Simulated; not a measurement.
How far PBE-D3(BJ) and PBEsol-D3(BJ) part for PbI2, 2 layers

Start from PbI$_{2}$ in the CdI2 type structure (space group P-3m1, No. 164; a = 4.5590 Å, c = 6.9727 Å).

(Cell as relaxed with PBE-D3(BJ).)

Levels (PAW): PBE-D3(BJ) (420 eV, no spin-orbit coupling); PBEsol-D3(BJ) (420 eV, without spin-orbit coupling).

Each level relaxes its own structure.

```json
[
 {"base": "volume per atom", "PBE-D3(BJ)": "41.84 Å³", "PBEsol-D3(BJ)": "38.35 Å³"},
 {"base": "lattice parameter a", "PBE-D3(BJ)": "4.559 Å", "PBEsol-D3(BJ)": "4.439 Å"},
 {"base": "band gap", "PBE-D3(BJ)": "2.18 eV", "PBEsol-D3(BJ)": "1.92 eV"}
]
```

Perturbation: a free-standing slab of 2 layers (6 atoms, 3 a layer) is cut normal to the stacking axis, with 15 Å of vacuum and the in-plane cell relaxed.

```csv
quantity,PBE-D3(BJ),PBEsol-D3(BJ)
excess energy per area of both faces (slab less bulk energy over the cell's area: twice a surface energy),0.21 J/m²,___
electron mass (in plane),0.25 mₑ (at Γ),___
shift of the gap caused by the change,+0.26 eV,___
gap character,"indirect, K–Γ (83 % along) → Γ",___
band gap,2.44 eV,___
```

Given the PBE-D3(BJ) results, estimate those of PBEsol-D3(BJ).


- excess energy per area of both faces (slab less bulk energy over the cell's area: twice a surface energy), PBEsol-D3(BJ): 0.36 J/m²
- electron mass (in plane), PBEsol-D3(BJ): 0.23 mₑ (at Γ)
- shift of the gap caused by the change, PBEsol-D3(BJ): +0.37 eV
- gap character, PBEsol-D3(BJ): indirect, Γ–M (10 % along) → Γ
- band gap, PBEsol-D3(BJ): 2.29 eV

PBE-D3(BJ)'s excess energy per area of both faces lies 0.15 J/m² below PBEsol-D3(BJ)'s; PBE-D3(BJ)'s shift of the gap caused by the change lies 0.11 eV below PBEsol-D3(BJ)'s; both gaps are indirect, with the valence maximum a little off Γ but in different directions; PBE-D3(BJ)'s band gap lies 0.15 eV above PBEsol-D3(BJ)'s. Neither level is exact; PBEsol-D3(BJ) is the comparison here, not a measurement.

At each level, slab and bulk share the same in-plane k-mesh. Spin-orbit coupling, missing from the scalar runs, can matter with I and Pb. Effective masses come from finite differences of ±0.01 Å⁻¹. Whether these cells are dynamically stable was not tested.
